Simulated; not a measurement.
N on the 1x1 (0001) surface of hexagonal WC (cut with top plane W), one in a 1x1 cell, energies for each (7.4 Å²). Energies are against ½ N2(g), without zero-point or thermal terms; each row is named by its start.

The numbers are results of PBE (plane waves to 420 eV, PAW), not measurements.

Model: 8-atom slab, 8.4 Å thick at the start under the adsorbate (thin: gaps and levels are the slab's own), 12x12x1 mesh, Fermi-Dirac 0.1 eV, dipole correction, 3 atoms held, the rest relaxed; each run with such symmetry as its start has; spin where the adsorbate may keep a moment, no spin-orbit, no U, no dispersion correction.

A negative adsorption energy means that the adsorbate is more stable on the surface than in its reference. Heights count from the host atoms within 0.3 Å of the top one.

```json
[
 {"starting site": "top W", "E_ads (eV)": "2.15", "height (Å)": "1.78", "nearest host atom (Å)": "W 1.78", "bonded to": "W", "Δ work function (eV)": "___", "lateral drift (Å)": "0.0", "moment (μB)": "0.7"},
 {"starting site": "over C at depth 1.4 Å", "E_ads (eV)": "-1.12", "height (Å)": "1.10", "nearest host atom (Å)": "W 2.01", "bonded to": "3 W", "Δ work function (eV)": "1.85", "lateral drift (Å)": "0.0", "moment (μB)": "–"},
 {"starting site": "hollow W-W-W", "E_ads (eV)": "___", "height (Å)": "1.04", "nearest host atom (Å)": "W 1.98", "bonded to": "3 W", "Δ work function (eV)": "1.01", "lateral drift (Å)": "0.0", "moment (μB)": "–"},
 {"starting site": "bridge W-W (span 2.9 Å)", "E_ads (eV)": "-1.12", "height (Å)": "1.10", "nearest host atom (Å)": "W 2.00", "bonded to": "3 W", "Δ work function (eV)": "1.85", "lateral drift (Å)": "0.8", "moment (μB)": "–"}
]
```

### Question
What belongs in the gaps?

### Answer

- top W, Δ work function (eV): 3.70
- hollow W-W-W, E_ads (eV): -0.80
